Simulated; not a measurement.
Consider a (001) superlattice of 6 double layers of BP and 6 of GaN (both in the zinc blende type), in-plane lattice that of SiC; the last plane of GaN is replaced by that of BP, so both interfaces are alike; the cell holds B6P7Ga6N5 (GaN held in this type, which need not be the stable form).

Calculation: PBE (plane waves to 420 eV, PAW). No spin–orbit coupling; PBE gaps are too small against experiment. Its k-point mesh 8×8×1, Fermi–Dirac width 0.01 eV.

Question: Predict its period and gap.

Answer: 
- period: 29.08 Å
- in-plane lattice vector: 3.097 Å
- strain of bulk BP held on this lattice, in plane and along the normal: -3.70 %, then +1.61 %
- strain of bulk GaN held on this lattice, in plane and along the normal: -3.71 %, then +3.67 %
- PBE gap of the superlattice over the mesh and listed points off it: closed, bands overlapping by 0.3 eV
